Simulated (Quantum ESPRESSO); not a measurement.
## A self-consistent single point of BaIn4 (I4/mmm, 5 atoms in the cell) with Quantum ESPRESSO

Method: PBEsol, PseudoDojo standard norm-conserving (PBESOL) pseudopotentials (plane waves; Quantum ESPRESSO).

Input:

```fortran
&CONTROL
   calculation = 'scf'
   outdir = './tmp/'
   pseudo_dir = './'
   tprnfor = .true.
   tstress = .true.
/
&SYSTEM
   ibrav = 0
   nat = 5
   ntyp = 2
   ecutwfc = 70
   occupations = 'smearing'
   smearing = 'gaussian'
   degauss = 0.019992
/
&ELECTRONS
   conv_thr = 1.0d-9
   mixing_beta = 0.3
/
ATOMIC_SPECIES
Ba   137.3270  Ba.upf
In   114.8180  In.upf
ATOMIC_POSITIONS {crystal}
Ba    0.0000000000    0.0000000000    0.0000000000
In    0.7500000000    0.2500000000    0.5000000000
In    0.2500000000    0.7500000000    0.5000000000
In    0.6177900000    0.6177900000    0.0000000000
In    0.3822100000    0.3822100000    0.0000000000
K_POINTS {automatic}
5 5 5  0 0 0
CELL_PARAMETERS {angstrom}
  -2.5731840000     2.5731840000     6.1738250000
   2.5731840000    -2.5731840000     6.1738250000
   2.5731840000     2.5731840000    -6.1738250000
```

Output (repeated stretches shortened):

```
     Message from routine setup:
     using ibrav=0 with symmetry is DISCOURAGED, use correct ibrav instead
     G-vector sticks info
     --------------------
     sticks:   dense  smooth     PW     G-vecs:    dense   smooth      PW
     Sum        3575    3575   1019                87271    87271   13165

     bravais-lattice index     =            0
     lattice parameter (alat)  =      13.5427  a.u.
     unit-cell volume          =    1103.4498 (a.u.)^3
     number of atoms/cell      =            5
     number of atomic types    =            2
     number of electrons       =        62.00
     number of Kohn-Sham states=           37
     kinetic-energy cutoff     =      70.0000  Ry
     charge density cutoff     =     280.0000  Ry
     scf convergence threshold =      1.0E-09
     mixing beta               =       0.3000
     number of iterations used =            8  plain     mixing
     Exchange-correlation= PBESOL
                           (   1   4  10   8   0   0   0)

     crystal axes: (cart. coord. in units of alat)
               a(1) = (  -0.359057   0.359057   0.861484 )
               a(2) = (   0.359057  -0.359057   0.861484 )
               a(3) = (   0.359057   0.359057  -0.861484 )

     reciprocal axes: (cart. coord. in units 2 pi/alat)
               b(1) = (  0.000000  1.392535  0.580394 )
               b(2) = (  1.392535  0.000000  0.580394 )
               b(3) = (  1.392535  1.392535  0.000000 )

     ./Ba.upf
     Pseudo is Norm-conserving + core correction, Zval = 10.0
     Using radial grid of 1938 points,  8 beta functions with:

     ./In.upf
     Pseudo is Norm-conserving + core correction, Zval = 13.0
     Using radial grid of 1940 points,  6 beta functions with:

     atomic species   valence    mass     pseudopotential
     Ba               10.00   137.32700     Ba( 1.00)
     In               13.00   114.81800     In( 1.00)

     16 Sym. Ops., with inversion, found

   Cartesian axes

     site n.     atom                  positions (alat units)
         1        Ba     tau(   1) = (   0.0000000   0.0000000   0.0000000  )
         2        In     tau(   2) = (  -0.0000000   0.3590575   0.4307422  )
         3        In     tau(   3) = (   0.3590575  -0.0000000   0.4307422  )
         4        In     tau(   4) = (   0.0000000   0.0000000   1.0644330  )
         5        In     tau(   5) = (   0.0000000   0.0000000   0.6585359  )

     number of k points=    18  Gaussian smearing, width (Ry)=  0.0200
                       cart. coord. in units 2pi/alat
        k(    1) = (   0.0000000   0.0000000   0.0000000), wk =   0.0160000
        k(    2) = (   0.2785069   0.2785069   0.0000000), wk =   0.0640000
        k(    3) = (   0.5570139   0.5570139   0.0000000), wk =   0.0640000
   [... 15 lines left out ...]

     Dense  grid:    87271 G-vectors     FFT dimensions: (  75,  75,  75)

     Initial potential from superposition of free atoms

     starting charge      61.9707, renormalised to      62.0000

     Self-consistent Calculation

     iteration #  1     ecut=    70.00 Ry     beta= 0.30
     Davidson diagonalization with overlap
     ethr =  1.00E-02,  avg # of iterations =  6.4

     Threshold (ethr) on eigenvalues was too large:
     Diagonalizing with lowered threshold

     Davidson diagonalization with overlap
     c_bands:  1 eigenvalues not converged
     ethr =  6.29E-05,  avg # of iterations = 10.8

     total energy              =    -586.52429682 Ry
     estimated scf accuracy    <       0.04600133 Ry

     iteration #  2     ecut=    70.00 Ry     beta= 0.30
     Davidson diagonalization with overlap
     ethr =  7.42E-05,  avg # of iterations =  1.0

     total energy              =    -586.52269417 Ry
     estimated scf accuracy    <       0.01316592 Ry

     iteration #  3     ecut=    70.00 Ry     beta= 0.30
     Davidson diagonalization with overlap
     ethr =  2.12E-05,  avg # of iterations =  2.2

     total energy              =    -586.52456659 Ry
     estimated scf accuracy    <       0.00162127 Ry

   [... 5 blocks of this kind left out ...]

     iteration #  9     ecut=    70.00 Ry     beta= 0.30
     Davidson diagonalization with overlap
     ethr =  5.14E-11,  avg # of iterations =  6.2

     total energy              =    -586.52484171 Ry
     estimated scf accuracy    <          2.0E-09 Ry

     iteration # 10     ecut=    70.00 Ry     beta= 0.30
     Davidson diagonalization with overlap
     ethr =  3.22E-12,  avg # of iterations =  7.1

     End of self-consistent calculation

          k = 0.0000 0.0000 0.0000 ( 10915 PWs)   bands (ev):

   -19.8709  -5.9985  -5.9522  -5.9522  -5.9341  -5.8839  -5.8349  -5.7944
    -5.7944  -5.7530  -5.6741  -5.6461  -5.5952  -5.5952  -5.5743  -5.5668
    -5.5667  -5.5173  -5.5006  -5.5006  -5.4930  -5.0223  -4.9518  -4.9518
     0.2528   4.3533   4.7864   5.9182   6.9784   6.9784   8.7230   9.3076
     9.3076  10.0735  10.9303  11.4796  12.2303

          k = 0.2785 0.2785 0.0000 ( 10886 PWs)   bands (ev):

   -19.8694  -6.0069  -5.9607  -5.9231  -5.9056  -5.8965  -5.8906  -5.8638
    -5.7549  -5.7010  -5.6683  -5.6568  -5.6377  -5.6086  -5.5769  -5.5601
    -5.5589  -5.5571  -5.4922  -5.4529  -5.4402  -5.0172  -4.9850  -4.9734
     0.7442   4.1063   4.4466   4.7803   7.1015   7.6923   7.7476   9.3517
    10.3863  10.5826  10.9435  11.3567  12.1483

   [... 16 blocks of this kind left out ...]

     the Fermi energy is     8.7934 ev

!    total energy              =    -586.52484172 Ry
     estimated scf accuracy    <          2.5E-10 Ry
     smearing contrib. (-TS)   =      -0.00417803 Ry
     internal energy E=F+TS    =    -586.52066369 Ry

     The total energy is F=E-TS. E is the sum of the following terms:
     one-electron contribution =    -208.16640434 Ry
     hartree contribution      =     147.06273933 Ry
     xc contribution           =    -171.54471386 Ry
     ewald contribution        =    -353.87228482 Ry

     convergence has been achieved in  10 iterations

     Forces acting on atoms (cartesian axes, Ry/au):

     atom    1 type  1   force =     0.00000000    0.00000000    0.00000000
     atom    2 type  2   force =     0.00000000    0.00000000    0.00000000
     atom    3 type  2   force =     0.00000000    0.00000000    0.00000000
     atom    4 type  2   force =     0.00000000   -0.00000000    0.00226810
     atom    5 type  2   force =     0.00000000    0.00000000   -0.00226810

     Total force =     0.003208     Total SCF correction =     0.000010

          total   stress  (Ry/bohr**3)                   (kbar)     P=      -33.70
  -0.00023914   0.00000000   0.00000000          -35.18        0.00        0.00
   0.00000000  -0.00023914   0.00000000            0.00      -35.18        0.00
   0.00000000   0.00000000  -0.00020895            0.00        0.00      -30.74

   JOB DONE.
```

The run converged in 10 iterations.

The starting cell comes from a database of computed structures (which also holds hypothetical and non-ambient phases and stackings), without a prior relaxation at this level. Its lattice was rescaled by a random factor within 2.5 % of one. With a pressure of about -3 GPa the cell is away from its equilibrium volume at this level.

Cost on one core of a shared machine: roughly 4 min.
